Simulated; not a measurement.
```xyz
288
Lattice="26.245 0.000 0.000 13.852 12.372 0.000 0.000 0.000 5.051" Properties=species:S:1:pos:R:3 pbc="T T T"
C      2.316    -0.118     1.239
C      2.250     1.424     1.252
C      3.687     1.952     1.249
C     29.919     3.490     1.265
C      0.109    -0.151    -0.001
C     26.292     1.398     0.000
C     27.749     1.929    -0.003
C     27.733     3.476     0.010
C     29.194     3.997     0.009
C     29.221     5.538     0.023
C     27.000     3.986     1.278
C     27.024     5.536     1.294
C      2.312    -0.119     3.767
C      2.247     1.423     3.778
C      3.685     1.951     3.775
C     29.917     3.488     3.791
C      0.120    -0.143     2.514
C     26.297     1.402     2.523
C     27.751     1.932     2.521
C     27.734     3.477     2.535
C     29.194     3.998     2.534
C     29.221     5.538     2.548
C     27.002     3.990     3.804
C     27.026     5.538     3.820
C      6.590    -0.023     1.195
C      6.559     1.491     1.237
C      7.987     2.005     1.286
C      7.993     3.503     1.281
C      4.475    -0.092    -0.047
C      4.417     1.446    -0.022
C      5.839     1.985    -0.020
C      5.833     3.502    -0.001
C      7.275     4.002     0.014
C      7.294     5.507     0.015
C      5.120     4.011     1.267
C     31.392     5.540     1.279
C      6.591    -0.023     3.720
C      6.559     1.491     3.762
C      7.988     2.006     3.810
C      7.993     3.506     3.805
C      4.474    -0.092     2.479
C      4.417     1.447     2.504
C      5.841     1.987     2.506
C      5.836     3.507     2.525
C      7.281     4.011     2.538
C      7.304     5.524     2.539
C      5.117     4.008     3.792
C     31.389     5.534     3.804
C     10.788    -0.086     1.341
C     10.843     1.440     1.310
C     12.291     1.918     1.298
C     12.319     3.440     1.278
C      8.687     0.028     0.062
C      8.701     1.513     0.040
C     10.144     1.965     0.038
C     10.162     3.470     0.020
C     11.607     3.948     0.007
C     11.609     5.456    -0.016
C      9.443     3.970     1.281
C      9.454     5.469     1.268
C     10.788    -0.086     3.867
C     10.843     1.439     3.835
C     12.291     1.917     3.823
C     12.320     3.439     3.803
C      8.688     0.028     2.587
C      8.701     1.512     2.565
C     10.145     1.964     2.564
C     10.162     3.468     2.546
C     11.606     3.950     2.534
C     11.607     5.461     2.513
C      9.444     3.975     3.802
C      9.455     5.478     3.791
C     10.888     5.951     1.229
C     10.885     7.447     1.185
C     12.287     7.972     1.270
C     12.063     9.467     1.437
C      8.738     5.963     0.012
C      8.758     7.447     0.002
C     10.143     7.976    -0.113
C     36.056     9.460    -0.412
C     12.659    10.107     0.076
C     38.744    11.665     0.014
C     35.959    10.075     1.066
C     36.309    11.608     1.197
C     10.893     5.961     3.766
C     10.884     7.467     3.727
C     12.263     8.022     3.793
C     12.113     9.593     3.828
C      8.756     6.000     2.529
C      8.795     7.528     2.520
C     10.241     7.985     2.426
C     36.815     9.462     2.126
C     12.807    10.103     2.579
C     38.775    11.666     2.518
C     36.904    10.092     3.582
C     36.531    11.633     3.714
C     15.084    -0.151     1.307
C     15.160     1.389     1.294
C     16.637     1.905     1.284
C     16.666     3.449     1.273
C     12.917    -0.141     0.061
C     12.990     1.397     0.040
C     14.452     1.902     0.030
C     14.483     3.437     0.017
C     15.938     3.958     0.010
C     15.927     5.499     0.000
C     13.765     3.948     1.277
C     13.759     5.478     1.267
C     15.085    -0.151     3.833
C     15.161     1.389     3.820
C     16.638     1.904     3.810
C     16.666     3.448     3.799
C     12.917    -0.141     2.587
C     12.990     1.396     2.565
C     14.452     1.902     2.555
C     14.483     3.438     2.542
C     15.938     3.958     2.535
C     15.927     5.500     2.526
C     13.766     3.946     3.804
C     13.760     5.473     3.794
C     15.191     6.007     1.262
C     15.134     7.546     1.256
C     16.554     8.082     1.239
C     16.400     9.646     1.224
C     13.035     5.980    -0.001
C     12.997     7.510    -0.001
C     14.391     8.057    -0.002
C     14.208     9.616     0.025
C     17.082    10.178    -0.051
C     16.918    11.742    -0.033
C     14.913    10.154     1.257
C     14.741    11.718     1.251
C     15.191     6.006     3.789
C     15.135     7.548     3.782
C     16.554     8.082     3.767
C     16.396     9.646     3.761
C     13.037     5.976     2.534
C     12.997     7.495     2.534
C     14.396     8.054     2.524
C     14.258     9.622     2.535
C     17.075    10.178     2.475
C     16.916    11.742     2.493
C     14.904    10.154     3.795
C     14.732    11.716     3.781
C     19.522    -0.184     1.288
C     19.578     1.371     1.275
C     21.079     1.873     1.254
C     21.091     3.457     1.256
C     17.283    -0.155     0.034
C     17.356     1.389     0.023
C     18.849     1.898     0.012
C     18.872     3.457     0.003
C     20.353     3.983    -0.006
C     20.346     5.559    -0.014
C     18.136     3.971     1.264
C     18.123     5.523     1.253
C     19.506    -0.174     3.807
C     19.572     1.377     3.798
C     21.074     1.883     3.778
C     21.089     3.460     3.781
C     17.279    -0.153     2.558
C     17.355     1.390     2.547
C     18.848     1.899     2.536
C     18.872     3.457     2.527
C     20.353     3.983     2.518
C     20.346     5.559     2.511
C     18.136     3.970     3.790
C     18.123     5.522     3.779
C     19.589     6.062     1.243
C     19.530     7.614     1.220
C     20.998     8.197     1.194
C     20.759     9.752     1.022
C     17.374     6.027    -0.011
C     17.311     7.570    -0.026
C     18.750     8.114    -0.049
C     18.573     9.675    -0.100
C     21.399    10.368    -0.334
C     21.156    11.864    -0.087
C     19.246    10.215     1.131
C     19.063    11.776     1.201
C     19.589     6.062     3.769
C     19.531     7.614     3.746
C     20.998     8.197     3.720
C     20.759     9.752     3.547
C     17.374     6.028     2.515
C     17.311     7.571     2.500
C     18.750     8.114     2.476
C     18.570     9.675     2.426
C     21.399    10.368     2.191
C     21.157    11.864     2.439
C     19.246    10.215     3.655
C     19.064    11.776     3.726
C     24.087    -0.249     1.253
C     24.048     1.344     1.262
C     25.534     1.896     1.265
C     25.522     3.463     1.276
C     21.799    -0.231    -0.055
C     21.814     1.347    -0.028
C     23.310     1.875    -0.006
C     23.307     3.462     0.003
C     24.788     3.987     0.017
C     24.806     5.555     0.034
C     22.568     3.992     1.263
C     22.575     5.583     1.265
C     24.138    -0.177     3.775
C     24.080     1.375     3.784
C     25.545     1.913     3.790
C     25.529     3.471     3.801
C     21.807    -0.233     2.503
C     21.818     1.348     2.516
C     23.310     1.879     2.522
C     23.308     3.463     2.527
C     24.788     3.987     2.542
C     24.806     5.555     2.559
C     22.568     3.992     3.788
C     22.575     5.583     3.791
C     24.074     6.086     1.303
C     24.120     7.650     1.338
C     25.663     8.131     1.334
C     25.819     9.669     1.379
C     21.830     6.115    -0.010
C     21.807     7.712    -0.022
C     23.399     8.203     0.088
C     23.614     9.749     0.246
C     25.138    10.201     0.146
C     25.304    11.745     0.086
C     22.968    10.366     1.602
C     23.203    11.856     1.372
C     24.074     6.086     3.828
C     24.120     7.649     3.863
C     25.663     8.131     3.860
C     25.820     9.669     3.905
C     21.830     6.115     2.515
C     21.807     7.712     2.504
C     23.399     8.202     2.614
C     23.614     9.749     2.772
C     25.139    10.201     2.671
C     25.304    11.745     2.612
C     22.968    10.366     4.128
C     23.203    11.856     3.898
C     28.507     6.051     1.292
C     28.579     7.593     1.307
C     30.064     8.107     1.302
C     30.194     9.648     1.319
C     26.303     6.057     0.038
C     26.371     7.602     0.061
C     27.879     8.111     0.052
C     28.010     9.651     0.069
C     29.507    10.165     0.054
C     29.635    11.705     0.044
C     27.320    10.170     1.342
C     27.455    11.711     1.323
C     28.508     6.052     3.817
C     28.579     7.593     3.832
C     30.065     8.107     3.826
C     30.190     9.649     3.834
C     26.303     6.057     2.564
C     26.371     7.602     2.586
C     27.877     8.111     2.577
C     28.007     9.651     2.594
C     29.499    10.165     2.579
C     29.632    11.706     2.568
C     27.320    10.170     3.868
C     27.456    11.711     3.849
C      6.602     6.038     1.280
C     32.909     7.570     1.287
C     34.363     8.043     1.275
C     34.504     9.599     1.311
C     30.686     6.052     0.021
C     30.755     7.589     0.033
C     32.221     8.089     0.031
C     32.344     9.634     0.048
C     33.806    10.107     0.068
C     34.057    11.652     0.001
C     31.692    10.156     1.320
C     31.840    11.694     1.299
C      6.593     6.027     3.806
C     32.894     7.548     3.812
C     34.331     7.992     3.818
C     34.550     9.474     3.974
C     30.687     6.053     2.547
C     30.758     7.591     2.558
C     32.230     8.090     2.558
C     32.394     9.628     2.591
C     33.952    10.110     2.623
C     34.096    11.652     2.568
C     31.683    10.157     3.832
C     31.833    11.698     3.817
```

Relaxed with PBE.

Question: Which line defects does this cell hold, and where do they run?

Answer: C (diamond structure), 90 degree partial dipole on the glide set: two lines along the third cell vector, Burgers vector (-1.46, 0.00, 0.00) Å and its opposite, glide plane {111}, near (x, y) = (36, 11) Å and (22, 9) Å.
